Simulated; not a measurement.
**(MgTe)12/(CdSe)3 zinc blende (111) superlattice on MgTe (MgTe and CdSe held in this type, which need not be the stable form)**

A (111) superlattice of 12 double layers of MgTe and 3 of CdSe (both in the zinc blende type), in-plane lattice that of MgTe; the cell holds Mg12Te12Cd3Se3 (MgTe and CdSe held in this type, which need not be the stable form).

Computed with PBE (plane waves to 420 eV, PAW). No spin–orbit coupling; with elements this heavy it can move edges by tenths of an eV. Its k-point mesh 6×6×1, Fermi–Dirac width 0.01 eV.

- period: 55.35 Å
- in-plane lattice vector: 4.603 Å
- strain of bulk CdSe held on this lattice, in plane and along the normal: +5.07 %, then -3.93 %
- PBE gap of the superlattice over the mesh and listed points off it: 0.76 eV
- band offsets: not given, since the middle of a layer isn't like its bulk (the averaged potential bends, or planes rumple or pair)

```xyz
30
Lattice="4.6033 0.0000 0.0000 -2.3016 3.9865 0.0000 0.0000 0.0000 55.3494" Properties=species:S:1:pos:R:3 pbc="T T T"
Mg     0.0000     0.0000    -0.0863
Te     0.0000     0.0000     2.7345
Mg     0.0000     2.6577     3.6717
Te     0.0000     2.6577     6.4921
Mg     2.3016     1.3288     7.4318
Te     2.3016     1.3288    10.2518
Mg     0.0000     0.0000    11.1917
Te     0.0000     0.0000    14.0111
Mg     0.0000     2.6577    14.9504
Te     0.0000     2.6577    17.7692
Mg     2.3016     1.3288    18.7077
Te     2.3016     1.3288    21.5258
Mg     0.0000     0.0000    22.4635
Te     0.0000     0.0000    25.2809
Mg     0.0000     2.6577    26.2179
Te     0.0000     2.6577    29.0349
Mg     2.3016     1.3288    29.9713
Te     2.3016     1.3288    32.7881
Mg     0.0000     0.0000    33.7244
Te     0.0000     0.0000    36.5412
Mg     0.0000     2.6577    37.4776
Te     0.0000     2.6577    40.2951
Mg     2.3016     1.3288    41.2274
Te     2.3016     1.3288    44.0448
Cd     0.0000     0.0000    45.0584
Se     0.0000     0.0000    47.7415
Cd     0.0000     2.6577    48.4880
Se     0.0000     2.6577    51.1795
Cd     2.3016     1.3288    51.9382
Se     2.3016     1.3288    54.6322
```
